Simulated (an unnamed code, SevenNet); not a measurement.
For SiO2 (model structure, started from the tetragonal ZrO2 type, P4₂/nmc, No. 137, 6 atoms in the cell), the machine-learned potential SevenNet-0 (trained on PBE and PBE+U data) gives:

```
Quantity               Value
-------------------  -------
lattice parameter a  2.840 Å
c axis length        8.898 Å
```

**Question.** What does r²SCAN (unnamed code, PAW) give for the same quantities?

**Answer.** 
- lattice constant a: 2.825 Å (decreases by 0.5 %)
- lattice parameter c: 8.187 Å (falls by 8.0 %)

Changes are worked out from the printed values.

Unless a cell is named, each level is at its own relaxed cell (SevenNet-0 11.96, r²SCAN 10.89 Å³/atom).

Caveats: at both levels the structure has left the ZrO2 type for layers of corner-sharing SiO4 tetrahedra stacked along c, and the two c axes differ mostly by the gap between layers; the cell moved over 20 % in volume from its start (SevenNet-0). The unnamed code's density-functional and Hartree–Fock values are scalar-relativistic unless marked +SOC, with PAW data made under PBE.

A model structure was made by putting elements into a prototype or built by hand; it is no filed structure, need not be a known phase, and can be a saddle point held by its symmetry.
